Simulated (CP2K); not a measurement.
A short convergence ladder for HfO₂ (cubic fluorite type, lowered to I4mm by moving the Hf atom off its site; 3 atoms in the cell)

```yaml
crystal:
  lattice:
    - [3.58133, 0.00000, 0.00000]
    - [1.79066, 3.10152, 0.00000]
    - [1.79066, 1.03384, 2.92414]
  atoms:
    - { symbol: Hf, position: [0.00987, 0.00987, 0.99013] }
    - { symbol: O, position: [0.25000, 0.25000, 0.25000] }
    - { symbol: O, position: [0.75000, 0.75000, 0.75000] }
```

Base method: PBE, GPW, DZVP-MOLOPT-SR-GTH basis, GTH-PBE potentials (GTH_POTENTIALS) run with CP2K 2026.2.

Base settings: CUTOFF = 500 Ry; REL_CUTOFF = 50 Ry; SMEAR/METHOD = FERMI_DIRAC; ELECTRONIC_TEMPERATURE = 232.09 K; KPOINTS/SCHEME = MONKHORST-PACK 4 4 4; GAMMA_CENTERED = T; XC_FUNCTIONAL = PBE; Hf/BASIS_SET = DZVP-MOLOPT-SR-GTH; Hf/POTENTIAL = GTH-PBE-q12; O/BASIS_SET = DZVP-MOLOPT-SR-GTH.

**The width of Fermi-Dirac smearing**

The mesh stays at the base's, so the ladder's end is converged at best in this setting alone.

Only quantities that move along the ladder and can be compared are tabulated.

```tsv
ELECTRONIC_TEMPERATURE	free energy less the last step's (meV/atom)	pressure (GPa)	largest difference of a force vector from the last step's (eV/Å)	gap on the mesh (eV)
11604.5 K	-151.51	3.47	0.070	4.291
5802.26 K	-4.79	-1.92	0.004	3.986
2320.9 K	0.00	-2.24	0.000	3.963
1160.45 K	0.00	-2.24	0.000	3.963
```

Widest ELECTRONIC_TEMPERATURE that holds the pressure within 1 GPa of the last step, with all finer ones: 5802.26 K; the step before is off by 5.7 GPa.

Widest ELECTRONIC_TEMPERATURE that holds the forces within 0.005 eV/Å of the last step, with all finer ones: 5802.26 K; the step before is off by 0.070 eV/Å.

Widest ELECTRONIC_TEMPERATURE that holds the gap on the mesh within 0.02 eV of the last step, with all finer ones: 2320.9 K; the step before is off by 0.023 eV.

On the base run: the starting cell has typed, rounded lattice constants, without a prior relaxation at this level. Its lattice was rescaled by up to half a per cent. One atom was moved a little off its site on purpose. Spin-orbit coupling is off. Values carry the incompleteness of an atom-centred basis.
